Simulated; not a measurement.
Step 5 of a relaxation of a melt-quenched model of amorphous Hf18O39Ga2. It is a model cell: composition and starting density were chosen by hand, and all elements were melted together.

```xyz
59
Lattice="9.3424 -0.1938 0.1886 -0.1938 9.1208 -0.0317 0.1886 -0.0317 8.9113" Properties=species:S:1:pos:R:3 pbc="T T T"
Hf     5.0737     0.7191     8.8454
Hf     0.9439     2.6734     1.6683
Hf     3.5435     4.1954     0.1084
Hf     5.1851     5.2262     3.5075
Hf     6.9853     8.7665     2.4452
Hf     8.6250     6.5754     8.4824
Hf     2.0208     6.1073     6.1840
Hf     5.2381     6.5644     7.1301
Hf     4.0174     2.0914     3.0215
Hf     7.6551     3.0128     4.0714
Hf     1.2067     8.8456     4.1810
Hf     4.3518     8.3555     4.4152
Hf     6.6074     3.4597     7.2542
Hf     9.0116     6.0406     3.1566
Hf     7.6755     0.3256     6.1743
Hf     0.5832     3.3847     7.3737
Hf     2.7371     7.2358     0.9775
Hf     1.9846     0.3278     7.5441
O      3.2859     6.1034     8.0215
O      3.7569     3.8309     4.0263
O      1.0829     6.4320     1.5991
O      8.3789     1.7808     2.3625
O      2.8104     7.9826     3.0709
O      5.3564     2.9320     0.1570
O      3.5893     1.6902     7.4238
O      5.9767     3.1785     2.6820
O      2.6144     8.1983     5.8548
O      7.0897     0.8717     4.2931
O      8.7334     8.1668     3.6157
O      3.0627     2.6695     1.3698
O      1.2182     7.6054     8.1343
O      1.4757     4.0906     0.1562
O      5.0767     0.4880     2.4016
O      2.9589     0.0492     0.3983
O      5.6849     7.3044     3.2335
O      7.8281     6.9982     1.4919
O      4.6844     4.2892     7.1641
O      8.1723     3.4436     8.7661
O      4.0830     5.5000     1.6092
O      0.8407     1.6832     8.6003
O      6.8640     0.6324     0.7137
O      5.0980     7.8384     8.6489
O      5.9895     3.3657     5.2935
O      2.1839     3.9311     6.1792
O      6.8941     5.5534     7.6549
O      5.8148     8.1047     5.9194
O      8.3940     2.7603     6.0707
O      0.8627     6.6485     4.6078
O      0.6129     0.6819     5.9144
O      0.3098     5.4083     7.0968
O      1.7595     1.4350     3.0898
O      0.0985     4.1253     2.9556
O      6.3674     1.3403     7.2445
O      7.2367     5.1394     3.8462
O      8.0136     8.0142     7.4317
O      4.1684     6.2139     5.1690
O      3.8942     1.2349     4.8428
Ga     6.9996     2.4957     1.1331
Ga     3.9005     2.9441     5.8275
```

Method: PBE, scalar-relativistic without spin-orbit coupling (plane waves to 420 eV, PAW). Sampling: the zone centre alone; Fermi-Dirac width 0.02 eV; no spin polarisation.

**Question.** What forces act on the atoms?

**Answer.** 
| atom | Fx | Fy | Fz |
|---|---|---|---|
| Hf1 | -0.11 | 0.08 | -0.11 |
| Hf2 | -0.10 | 0.17 | -0.16 |
| Hf3 | -0.16 | -0.08 | 0.00 |
| Hf4 | 0.11 | 0.02 | -0.13 |
| Hf5 | 0.02 | 0.01 | 0.07 |
| Hf6 | 0.14 | -0.15 | 0.29 |
| Hf7 | -0.10 | -0.17 | 0.40 |
| Hf8 | -0.02 | -0.13 | -0.08 |
| Hf9 | 0.00 | 0.10 | -0.50 |
| Hf10 | 0.12 | -0.03 | -0.16 |
| Hf11 | 0.04 | 0.28 | 0.15 |
| Hf12 | 0.10 | -0.10 | 0.03 |
| Hf13 | 0.26 | -0.04 | 0.22 |
| Hf14 | -0.11 | -0.16 | -0.15 |
| Hf15 | -0.02 | 0.03 | 0.08 |
| Hf16 | -0.10 | 0.12 | -0.02 |
| Hf17 | 0.02 | -0.02 | 0.10 |
| Hf18 | -0.10 | 0.07 | 0.09 |
| O19 | 0.11 | -0.01 | 0.06 |
| O20 | 0.01 | 0.06 | -0.01 |
| O21 | -0.07 | 0.03 | -0.03 |
| O22 | -0.25 | 0.02 | -0.10 |
| O23 | -0.08 | 0.01 | 0.09 |
| O24 | -0.08 | -0.01 | -0.12 |
| O25 | 0.18 | 0.04 | 0.02 |
| O26 | 0.10 | 0.08 | -0.09 |
| O27 | 0.01 | 0.02 | -0.06 |
| O28 | -0.04 | -0.10 | 0.13 |
| O29 | 0.16 | 0.05 | -0.05 |
| O30 | 0.02 | -0.05 | 0.06 |
| O31 | -0.08 | 0.04 | -0.24 |
| O32 | 0.16 | -0.11 | -0.04 |
| O33 | -0.02 | 0.02 | 0.10 |
| O34 | -0.09 | -0.18 | -0.02 |
| O35 | -0.09 | 0.03 | 0.03 |
| O36 | 0.05 | 0.04 | 0.04 |
| O37 | 0.08 | -0.08 | -0.08 |
| O38 | 0.00 | -0.06 | -0.02 |
| O39 | 0.01 | -0.02 | -0.04 |
| O40 | 0.07 | -0.13 | -0.13 |
| O41 | -0.07 | 0.10 | 0.06 |
| O42 | -0.04 | 0.02 | -0.06 |
| O43 | -0.21 | 0.15 | 0.07 |
| O44 | 0.01 | 0.12 | 0.18 |
| O45 | -0.07 | 0.04 | -0.08 |
| O46 | -0.03 | 0.03 | -0.01 |
| O47 | -0.09 | -0.07 | 0.07 |
| O48 | 0.07 | -0.09 | -0.06 |
| O49 | 0.11 | -0.07 | -0.15 |
| O50 | -0.02 | 0.07 | -0.16 |
| O51 | -0.06 | -0.26 | 0.29 |
| O52 | -0.08 | 0.01 | -0.01 |
| O53 | 0.04 | 0.05 | -0.09 |
| O54 | 0.10 | 0.04 | -0.06 |
| O55 | -0.07 | 0.26 | -0.21 |
| O56 | 0.03 | 0.13 | 0.11 |
| O57 | 0.13 | -0.60 | -0.26 |
| Ga58 | 0.34 | -0.09 | 0.23 |
| Ga59 | -0.23 | 0.47 | 0.50 |
(forces in eV/Å)
